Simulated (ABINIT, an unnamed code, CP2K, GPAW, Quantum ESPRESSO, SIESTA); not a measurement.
Tl (P6_3/mmc, 2 atoms in the cell) computed with different codes at matched settings

Self-consistent single point.

```
CELL_PARAMETERS angstrom
      3.56099     0.00000     0.00000
     -1.78050     3.08391     0.00000
      0.00000     0.00000     5.74933
ATOMIC_POSITIONS crystal
  Tl 0.33333 0.66667 0.25000
  Tl 0.66667 0.33333 0.75000
```

Shared settings, as the unnamed code writes them: kpoints.mp_grid.grid = 7 7 4; scf.occupations.method = gaussian; scf.occupations.width = 0.272 eV. Potentials and cutoffs stand in the table.

```json
[
 {"code": "SIESTA", "model": "LDA PW92, numerical atomic orbitals TZP, PseudoDojo LDA standard norm-conserving potentials (rewritten from UPF to PSML)", "pressure (GPa)": "-3.86", "cutoff": "grid 400 Ry"},
 {"code": "CP2K", "model": "LDA (Pade form), GPW, DZVP-MOLOPT-SR-GTH basis, GTH-PADE potentials (GTH_POTENTIALS)", "pressure (GPa)": "-3.48", "cutoff": "grid 500 Ry"},
 {"code": "GPAW", "model": "LDA (Perdew-Wang 92), GPAW PAW datasets LDA (gpaw-data 1.0.1)", "pressure (GPa)": "-4.40", "cutoff": "550 eV"},
 {"code": "ABINIT", "model": "LDA (PW92), norm-conserving pseudopotentials (PseudoDojo nc-sr-04 LDA standard)", "pressure (GPa)": "-4.13", "cutoff": "844 eV"},
 {"code": "Quantum ESPRESSO", "model": "LDA (PZ), PSlibrary PAW (LDA) pseudopotentials", "pressure (GPa)": "-4.51", "cutoff": "50 Ry"},
 {"code": "unnamed code", "model": "LDA (PW92), PAW files made with PBE", "pressure (GPa)": "-4.07", "cutoff": "default"}
]
```

On the unnamed code's run: spin-orbit coupling is off.

The spread over the programs that give each value: pressure within 1.03 GPa.

SIESTA and CP2K use small atom-centred bases, whose incompleteness enters pressures, forces and empty levels differently from a plane-wave cutoff. The unnamed code's pressure is given at a fixed set of plane waves, as the other plane-wave codes print theirs. The same LDA comes in different parametrisations, which differ slightly.

The starting cell comes from a database of computed structures (which also holds hypothetical and non-ambient phases and stackings), without a prior relaxation at this level. Its lattice was rescaled by a random factor within 2.5 % of one.

Left out of this page: Elk and FLEUR (not drawn, or without a comparable value).

Keys are those of the unnamed code.
